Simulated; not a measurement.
Response to strain in MgTe

Start from MgTe in the zinc blende structure (space group F-43m, No. 216; a = 6.5094 Å). Axes: x, y, z lie along the cube axes.

Strains are applied to the cell and any free atomic positions relax; under biaxial strain the out-of-plane vector relaxes too.

The values are results of PBE (PAW, no spin-orbit coupling), not measurements.

Notes on the quantities. energy relative to the base: free energy F.

```tsv
change	energy relative to the base	shortest interatomic distance	band gap	out-of-plane strain
base	0 meV/atom	281.9 pm	2.33 eV	–
biaxial strain −3.00 %, plane normal [001], relaxed out of plane	+7.3 meV/atom	279.9 pm	2.34 eV	+3.74 %
biaxial strain −2.50 %, plane normal [001], relaxed out of plane	+5.0 meV/atom	280.2 pm	2.34 eV	+3.14 %
biaxial strain −2.00 %, plane normal [001], relaxed out of plane	+3.2 meV/atom	280.5 pm	2.34 eV	+2.52 %
biaxial strain −1.50 %, plane normal [001], relaxed out of plane	+1.8 meV/atom	280.9 pm	2.34 eV	+1.90 %
biaxial strain −1.00 %, plane normal [001], relaxed out of plane	+0.8 meV/atom	281.2 pm	2.34 eV	+1.27 %
biaxial strain −0.50 %, plane normal [001], relaxed out of plane	+0.2 meV/atom	281.5 pm	2.33 eV	+0.63 %
biaxial strain +1.50 %, plane normal [001], relaxed out of plane	+1.7 meV/atom	282.8 pm	2.22 eV	-2.03 %
biaxial strain +2.00 %, plane normal [001], relaxed out of plane	+2.9 meV/atom	283.1 pm	2.19 eV	-2.72 %
biaxial strain +3.00 %, plane normal [001], relaxed out of plane	+6.4 meV/atom	283.8 pm	2.12 eV	-4.15 %
```

Spin-orbit coupling, missing from the scalar runs, can matter with Te. No phonon test of stability was made.
